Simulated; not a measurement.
Thickness series in GaS

Start from GaS in the beta-GaS type structure (space group P6_3/mmc, No. 194; a = 3.591 Å, c = 15.449 Å; layered, stacked along the Cartesian z axis).

Free-standing slabs (4 atom(s) a layer) normal to the stacking axis with 15 Å of vacuum; in-plane cell relaxed.

The values are results of DFT with PBE-D3(BJ), PAW potentials and a 420 eV plane-wave cutoff, without spin-orbit coupling, not measurements.

Notes on the quantities. layer's space group: with vacuum; excess energy per area of both faces: slab less bulk energy over the cell's area: twice a surface energy.

```tsv
change	layer's space group	band gap	excess energy per area of both faces	gap character	smallest direct gap
base	–	1.56 eV	–	–	1.65 eV
1 layer	P-6m2 (No. 187)	2.54 eV	0.29 J/m²	indirect, k = (0.091, 0.182, 0) in the run's primitive reciprocal basis → M	2.72 eV
3 layers	P-6m2 (No. 187)	1.88 eV	0.30 J/m²	indirect, K–Γ (90 % along) → M	1.99 eV
4 layers	P-3m1 (No. 164)	1.77 eV	0.30 J/m²	indirect, Γ → M	1.88 eV
```

The excess energy carries the mismatch between the slab's and the bulk's meshes. Stability against distortions was not tested. Labels are those of the standard path for the cell's own space group.
